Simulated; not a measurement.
Zinc-blende PbTe (model structure): properties by level of theory

```tsv
level (code)	lattice parameter a (Å)	formation enthalpy (eV/atom)
LDA	7.124	-0.039
PBE	7.334	-0.218
PBEsol	7.207	-0.084
r²SCAN	7.284	-0.256
HSE06	7.289	-0.245
```

Caveats: hybrids on metals are sensitive to the k mesh and can open a false gap (HSE06). The program's density-functional and Hartree–Fock values are scalar-relativistic unless marked +SOC, with PAW data made under PBE.

Computed values are for the static lattice.

A model structure was made by putting elements into a prototype or built by hand; it is no filed structure, need not be a known phase, and can be a saddle point held by its symmetry.

The program is an electronic-structure code.
